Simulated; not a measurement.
Mo: point defects

Start from an 8-atom supercell of Mo in the bcc (W type) structure (space group Im-3m, No. 229; a = 3.151 Å) at its relaxed geometry.

One neutral defect a cell, atoms relaxed at fixed cell.

Calculations: unnamed code, r2SCAN, PAW, cutoff 500 eV, without spin-orbit coupling, earlier PAW set.

| change | pressure | largest displacement of a host atom from its site in the perfect cell |
|---|---|---|
| perfect supercell | -0.2 GPa | – |
| Rh on a Mo site, symmetric start | -3.7 GPa | 0.00 Å |
| Mo vacancy, symmetric start | -10.1 GPa | 0.00 Å |
| H interstitial (started 1.58 Å from the nearest host atom), symmetric start | 6.7 GPa | 0.13 Å |
| Mo interstitial (started 1.66 Å from the nearest host atom), symmetric start | 68.8 GPa | not given |

In so small a cell the defect repeats every few ångströms: this is an ordered compound, not a dilute defect. The Rh atom, the vacancy and the H atom (on the octahedral site) kept their starting symmetry. With Rh or the vacancy, that symmetry fixes every host atom in this cell, so the 0.00 Å is forced and doesn't show how the neighbours of an isolated defect relax. The Mo interstitial started between the octahedral and tetrahedral sites and relaxed to the tetrahedral one. Any of these may be a saddle, since no start broke the symmetry further. All final runs are without spin polarisation.
